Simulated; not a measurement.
```yaml
crystal:
  lattice:
    - [5.55964, 0.00000, 0.00000]
    - [-2.77982, 4.81479, 0.00000]
    - [0.00000, 0.00000, 35.27000]
  atoms:
    - { symbol: Zr, position: [0.33354, 0.33359, 0.26198] }
    - { symbol: Zr, position: [0.66641, 0.99995, 0.26198] }
    - { symbol: Zr, position: [0.00005, 0.66646, 0.26198] }
    - { symbol: N, position: [0.33327, 0.00003, 0.29800] }
    - { symbol: N, position: [0.66676, 0.66673, 0.29800] }
    - { symbol: N, position: [0.99997, 0.33324, 0.29800] }
    - { symbol: Zr, position: [0.00000, 0.00000, 0.33448] }
    - { symbol: Zr, position: [0.33333, 0.66667, 0.33447] }
    - { symbol: Zr, position: [0.66667, 0.33333, 0.33448] }
    - { symbol: N, position: [0.33275, 0.33272, 0.37284] }
    - { symbol: N, position: [0.66728, 0.00003, 0.37284] }
    - { symbol: N, position: [0.99997, 0.66725, 0.37284] }
    - { symbol: Zr, position: [0.33392, 0.99963, 0.41135] }
    - { symbol: Zr, position: [0.66571, 0.66608, 0.41135] }
    - { symbol: Zr, position: [0.00037, 0.33429, 0.41135] }
    - { symbol: N, position: [0.00000, 0.00000, 0.44616] }
    - { symbol: N, position: [0.33333, 0.66667, 0.44836] }
    - { symbol: N, position: [0.66667, 0.33333, 0.44849] }
    - { symbol: Zr, position: [0.32433, 0.32529, 0.48459] }
    - { symbol: Zr, position: [0.67471, 0.99904, 0.48459] }
    - { symbol: Zr, position: [0.00096, 0.67567, 0.48459] }
    - { symbol: Ir, position: [0.00000, 0.00000, 0.54922] }
    - { symbol: Ir, position: [0.99655, 0.47662, 0.55039] }
    - { symbol: Ir, position: [0.48007, 0.00345, 0.55039] }
    - { symbol: Ir, position: [0.52338, 0.51993, 0.55039] }
    - { symbol: Ir, position: [0.17569, 0.33293, 0.61338] }
    - { symbol: Ir, position: [0.15724, 0.82431, 0.61338] }
    - { symbol: Ir, position: [0.66667, 0.33333, 0.61332] }
    - { symbol: Ir, position: [0.66707, 0.84276, 0.61338] }
    - { symbol: Ir, position: [0.33333, 0.16667, 0.67481] }
    - { symbol: Ir, position: [0.33333, 0.66667, 0.67467] }
    - { symbol: Ir, position: [0.83333, 0.16667, 0.67481] }
    - { symbol: Ir, position: [0.83333, 0.66667, 0.67481] }
    - { symbol: Ir, position: [0.00000, 0.00000, 0.73588] }
    - { symbol: Ir, position: [0.00000, 0.50000, 0.73573] }
    - { symbol: Ir, position: [0.50000, 0.00000, 0.73573] }
    - { symbol: Ir, position: [0.50000, 0.50000, 0.73573] }
```

Method: PBE+D3(BJ) (plane waves to 420 eV, PAW). No spin–orbit coupling. Its k-point mesh 7×7×1, Fermi–Dirac width 0.05 eV. A dipole correction is on.

Problem. Name the layers and their stacking, and give its binding.

Solution. Ir-slab (2×2) on ZrN(111), Zr-ended-slab (√3×√3), started at parallel, no shift (layers strained to one cell); the local minimum reached from a spacing of 2.7 Å, and another start can end elsewhere.
```
Item                                                                            Value
-------------------------------------------------------------------  ----------------
step of the vacuum level across the stack (top less bottom)                  +1.02 eV
in-plane strain of Ir-slab against the same thin slab relaxed alone            +3.6 %
interaction energy of the frozen layers                                 -421.7 meV/Å²
interaction energy without the D3 term at this geometry                 -329.2 meV/Å²
work functions of the lower and upper faces                          4.40 and 5.41 eV
```
